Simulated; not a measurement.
Start of a relaxation of bcc Mo (1 1 1) on zinc-blende GaSb (1 1 1) (film strained to the substrate, faces as cut), prepared with a machine-learned potential:

```yaml
crystal:
  lattice:
    - [4.39298, 0.00000, 0.02210]
    - [2.19649, 3.80443, 0.00000]
    - [1.77707, -1.02599, 23.65928]
  atoms:
    - { symbol: Ga, position: [0.95966, 0.02017, 0.99938] }
    - { symbol: Ga, position: [0.03055, 0.48473, 0.18850] }
    - { symbol: Ga, position: [0.28542, 0.85729, 0.33980] }
    - { symbol: Ga, position: [0.53895, 0.23053, 0.49153] }
    - { symbol: Sb, position: [0.07873, 0.46064, 0.07311] }
    - { symbol: Sb, position: [0.34191, 0.82904, 0.22655] }
    - { symbol: Sb, position: [0.59558, 0.20221, 0.37961] }
    - { symbol: Sb, position: [0.87935, 0.56032, 0.55883] }
    - { symbol: Mo, position: [0.17203, 0.91398, 0.64340] }
    - { symbol: Mo, position: [0.52412, 0.23794, 0.61065] }
    - { symbol: Mo, position: [0.45485, 0.27258, 0.72513] }
    - { symbol: Mo, position: [0.81352, 0.59324, 0.68505] }
    - { symbol: Mo, position: [0.74070, 0.62965, 0.80459] }
    - { symbol: Mo, position: [0.09744, 0.95128, 0.76492] }
    - { symbol: Mo, position: [0.02851, 0.98575, 0.88362] }
    - { symbol: Mo, position: [0.38348, 0.30826, 0.84517] }
    - { symbol: Mo, position: [0.32262, 0.33869, 0.95954] }
    - { symbol: Mo, position: [0.66978, 0.66511, 0.92822] }
```

These are PBE (plane waves to 420 eV, PAW) values and carry that method's errors. No spin–orbit coupling; the runs are not spin-polarised. Its k-point mesh 8×8×1, Fermi–Dirac width 0.05 eV.

Held fixed: cell quantities a, b, gamma; free forces relaxed under 0.04 eV/Å.

What does it relax into, and how much energy is released?

The energy falls by 0.442 eV, and the end has space group Cm, which the start had and the run cannot lower.

```yaml
crystal:
  lattice:
    - [4.39276, 0.00013, 0.04944]
    - [2.19649, 3.80443, 0.00000]
    - [1.92624, -1.11212, 23.25762]
  atoms:
    - { symbol: Ga, position: [0.90338, 0.04831, 0.00359] }
    - { symbol: Ga, position: [0.12270, 0.43865, 0.18891] }
    - { symbol: Ga, position: [0.34747, 0.82626, 0.34295] }
    - { symbol: Ga, position: [0.57052, 0.21474, 0.49508] }
    - { symbol: Sb, position: [0.19006, 0.40497, 0.07420] }
    - { symbol: Sb, position: [0.43140, 0.78430, 0.22650] }
    - { symbol: Sb, position: [0.65506, 0.17247, 0.38181] }
    - { symbol: Sb, position: [0.86689, 0.56656, 0.55527] }
    - { symbol: Mo, position: [0.14186, 0.92907, 0.64358] }
    - { symbol: Mo, position: [0.49952, 0.25024, 0.60755] }
    - { symbol: Mo, position: [0.42252, 0.28874, 0.72388] }
    - { symbol: Mo, position: [0.78157, 0.60921, 0.68543] }
    - { symbol: Mo, position: [0.70322, 0.64839, 0.80371] }
    - { symbol: Mo, position: [0.06298, 0.96851, 0.76396] }
    - { symbol: Mo, position: [0.98433, 0.00783, 0.88289] }
    - { symbol: Mo, position: [0.34362, 0.32819, 0.84386] }
    - { symbol: Mo, position: [0.26661, 0.36669, 0.95997] }
    - { symbol: Mo, position: [0.62346, 0.68827, 0.92445] }
```
